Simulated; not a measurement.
## Effect of Ta → Cd on TaAs

Take TaAs (space group I4_1md, No. 109; a = 3.4288 Å, c = 11.5815 Å) as the base.

One thing is altered: full substitution Ta → Cd; the structure is relaxed again.

The values are results of PBEsol, no SOC, not measurements. Settings: 17×17×17 k-points, 0.05 eV Fermi–Dirac smearing, for the changed cell.

```tsv
quantity	base	changed	shift
volume per atom	17.02 Å³	21.48 Å³	+4.46 Å³
density	12.48 g/cm³	7.24 g/cm³	-5.24 g/cm³
lattice parameter a	3.429 Å	3.792 Å	+0.363 Å
c/a ratio	3.378	3.151	-0.2264
shortest interatomic distance	2.593 Å	2.785 Å	+0.192 Å
band gap	zero	zero	–
```

Cost of the whole job for the changed cell (relaxation, final SCF and bands): about 16 core-minutes (a rough figure).

Spin-orbit coupling, missing from the scalar runs, can matter with Ta. No phonon test of stability was made. As relaxed here, CdAs is a hypothetical phase, not in the database extracts checked. The final runs are not spin-polarised. TaAs is a known semimetal, so its zero gap is expected.
